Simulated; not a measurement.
We consider NiAs-type CoSb, described by PBE+SOC (plane waves, PAW).

Run with plane-wave cutoff 520 eV, 18×18×12 k mesh (along the axes of the cell as run), Fermi–Dirac smearing 0.05 eV, PAW data made under PBE.

Equation-of-state points:

| V (Å³/atom) | E − E_lowest (meV/atom) |
|---|---|
| 16.264 | 12.12 |
| 16.603 | 2.91 |
| 16.942 | 0.00 |
| 17.281 | 2.70 |
| 17.620 | 10.37 |

Problem. Estimate the bulk modulus and its pressure derivative from these points.

Solution. V0 = 16.942 Å³/atom, B0 = 132 GPa, B′ = 4.9 (fit to the energies at full precision).

Shape and atoms are relaxed at each volume.

Note: the bulk modulus comes from volumes at which shape and atoms were relaxed.

Static lattice: no zero-point or thermal effects.

Cost on a shared machine: roughly 80 core-minutes.
